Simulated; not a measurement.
The reference is TiAl (space group P4/mmm, No. 123; a = 2.824 Å, c = 4.075 Å; relaxed with 0.1 eV smearing). Axes: x, y, z lie along a, b, c of the conventional cell.

Calculations: Kohn–Sham DFT with the PBE functional, run with PAW and 420 eV plane waves, no spin-orbit coupling.

Now apply this change: uniaxial strain ε_xx = −1.50 %, all other strain components held at zero; the atoms relax in the strained cell.

Predict the stress tensor and what it implies for the stiffness.

Stress of the strained cell less that of the base (GPa, compression positive):
```
    3.1     0.0     0.0
    0.0     0.9     0.0
    0.0     0.0     1.3
```

Then −Δσ_ii/ε with ε = -0.0150 gives secant stiffness values (nonlinear terms included at this strain): C11 ≈ 208 GPa, C12 ≈ 60 GPa and C13 ≈ 87 GPa.

No phonon test of stability was made. The final runs are not spin-polarised.
